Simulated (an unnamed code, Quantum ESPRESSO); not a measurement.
An unnamed-code input for a self-consistent single point of CuGe3 (P6_3/mmc, 8 atoms in the cell) (DFT, PBEsol with spin-orbit coupling, plane waves, PAW files made with PBE):

Unnamed-code input:
```yaml
crystal:
  lattice:
    - [4.345440, 0.000000, 0.000000]
    - [-2.172720, 3.763261, 0.000000]
    - [0.000000, 0.000000, 8.934920]
  atoms:
    - { symbol: Cu, position: [0.666667, 0.333333, 0.750000] }
    - { symbol: Cu, position: [0.333333, 0.666667, 0.250000] }
    - { symbol: Ge, position: [0.666667, 0.333333, 0.075610] }
    - { symbol: Ge, position: [0.333333, 0.666667, 0.924390] }
    - { symbol: Ge, position: [0.333333, 0.666667, 0.575610] }
    - { symbol: Ge, position: [0.666667, 0.333333, 0.424390] }
    - { symbol: Ge, position: [0.000000, 0.000000, 0.750000] }
    - { symbol: Ge, position: [0.000000, 0.000000, 0.250000] }
kpoints:
  mp_grid: { grid: [5, 5, 3] }
hamiltonian:
  xc: pbesol
  pseudopotentials: { paw: { folder: ./paw }, kind: paw_fr }
magnetization:
  noncollinear: true
  spin_orbit: true
scf:
  occupations: { method: fermi_dirac, width: 0.1 }
output:
  forces: true
  eigenvalues: true
  stress: true
```

Question: Translate this input to Quantum ESPRESSO.

Answer: This is the input that was run; spellings and numerical settings could be chosen otherwise.

```fortran
&control
    calculation = 'scf'
    prefix = 'pwscf'
    outdir = './out'
    pseudo_dir = './'
    tprnfor = .true.
    tstress = .true.
/
&system
    ibrav = 0
    nat = 8
    ntyp = 2
    ecutwfc = 50
    ecutrho = 300
    occupations = 'smearing'
    smearing = 'fermi-dirac'
    degauss = 0.0073499
    noncolin = .true.
    lspinorb = .true.
    input_dft = 'pbesol'
/
&electrons
    conv_thr = 1.0d-10
    mixing_beta = 0.7
/
ATOMIC_SPECIES
Cu    63.5460  Cu.rel-pbe-dn-kjpaw_psl.1.0.0.UPF
Ge    72.6300  Ge.rel-pbe-n-kjpaw_psl.1.0.0.UPF
CELL_PARAMETERS angstrom
   4.3454397514     0.0000000000     0.0000000000
  -2.1727198757     3.7632612153     0.0000000000
   0.0000000000     0.0000000000     8.9349200000
ATOMIC_POSITIONS crystal
Cu    0.6666666667    0.3333333333    0.7500000000
Cu    0.3333333333    0.6666666667    0.2500000000
Ge    0.6666666667    0.3333333333    0.0756100000
Ge    0.3333333333    0.6666666667    0.9243900000
Ge    0.3333333333    0.6666666667    0.5756100000
Ge    0.6666666667    0.3333333333    0.4243900000
Ge    0.0000000000    0.0000000000    0.7500000000
Ge    0.0000000000    0.0000000000    0.2500000000
K_POINTS automatic
5 5 3  0 0 0
```

Basis, cutoffs, solver keys and any potentials are the target program's own. This input uses DFT, PBEsol, spin-orbit coupling, plane waves, PSlibrary fully relativistic PAW (PBE) pseudopotentials.

The starting cell comes from a database of computed structures (which also holds hypothetical and non-ambient phases and stackings), without a prior relaxation at this level.
